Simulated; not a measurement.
3 layers of silicene, started at parallel, no shift (each facing atom over the farther atom of the next layer's buckled pair; silicene a predicted or substrate-bound sheet, here free). The atoms were relaxed in a fixed cell, and symmetry kept the layers from sliding, so this need not be the most stable stacking

These are PBE+D3(BJ) (plane waves to 420 eV, PAW) values and carry that method's errors. Spin–orbit coupling is left out. Its k-point mesh 12×12×1, Fermi–Dirac width 0.05 eV. A dipole correction is on.

The gap between facing atomic planes comes out as 2.44, 2.44 Å and the step of the vacuum level across the stack (top less bottom) is 0.00 eV. The work functions of the lower and upper faces is 4.36 and 4.36 eV.

```yaml
crystal:
  lattice:
    - [3.84708, 0.00000, 0.00000]
    - [-1.92354, 3.33167, 0.00000]
    - [0.00000, 0.00000, 26.02000]
  atoms:
    - { symbol: Si, position: [0.33333, 0.66667, 0.36746] }
    - { symbol: Si, position: [0.66667, 0.33333, 0.39166] }
    - { symbol: Si, position: [0.33333, 0.66667, 0.48553] }
    - { symbol: Si, position: [0.66667, 0.33333, 0.51447] }
    - { symbol: Si, position: [0.33333, 0.66667, 0.60834] }
    - { symbol: Si, position: [0.66667, 0.33333, 0.63254] }
```
